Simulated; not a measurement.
**rock-salt HfN (1 1 1) on wurtzite ZnO (0 0 1) (film strained to the substrate, faces as cut)**

A periodic stack without vacuum, rock-salt HfN (1 1 1) on wurtzite ZnO (0 0 1) (film strained to the substrate, faces as cut): substrate slab Zn6O6, film Hf4N4, surface cells [[-1, -1], [0, -1]] and [[0, -1], [1, -1]], film strained by +2.0 and +2.0 %, faces O/Zn and N/Hf as cut (like faces can put a slab off its formula).

The start was prepared with a machine-learned potential, and the result is one local minimum, with the in-plane cell held and forces under 0.04 eV/Å; the film can end far from its bulk form.

Computed with PBE (plane waves to 420 eV, PAW). Scalar-relativistic, without spin–orbit coupling; the runs are not spin-polarised; PBE gaps are too small against experiment. Its k-point mesh 11×11×1, Fermi–Dirac width 0.05 eV.

- interface area = 9.3 Å²
- period = 26.91 Å
- gaps between the outermost planes at the two interfaces = 2.03 and 2.05 Å
- Hf–Zn contacts across the interfaces within 1.22 times the sum of covalent radii = 6, mean 3.42 Å
- Hf–O contacts across the interfaces within 1.22 times the sum of covalent radii = 1, mean 2.05 Å
- N–Zn contacts across the interfaces within 1.22 times the sum of covalent radii = 1, mean 2.03 Å

```xyz
20
Lattice="3.2795 0.0000 -0.0252 1.6397 2.8401 0.0001 -1.4390 -1.0615 26.9190" Properties=species:S:1:pos:R:3 pbc="T T T"
Zn     1.3337     0.5545     1.6523
Zn     2.9932     1.4902     4.3093
O      1.3480     0.5467     3.6027
O      2.9684     1.5042     0.9739
Zn     1.3734     0.5332     6.9724
Zn     3.0329     1.4692     9.6143
O      1.3880     0.5254     8.9607
O      3.0080     1.4829     6.2812
Zn     1.4127     0.5114    12.2699
Zn     3.0721     1.4465    14.9299
O      1.4272     0.5028    14.2702
O      3.0475     1.4609    11.6122
Hf     1.4539     0.4868    17.8966
Hf     3.1144     1.4210    20.6387
Hf     1.4943     2.3564    23.2408
Hf     1.5141     0.4512    25.8381
N      3.0865     1.4375    16.9626
N      1.4646     2.3736    19.3451
N      1.4843     0.4687    21.9194
N      3.1436     1.4041    24.4740
```
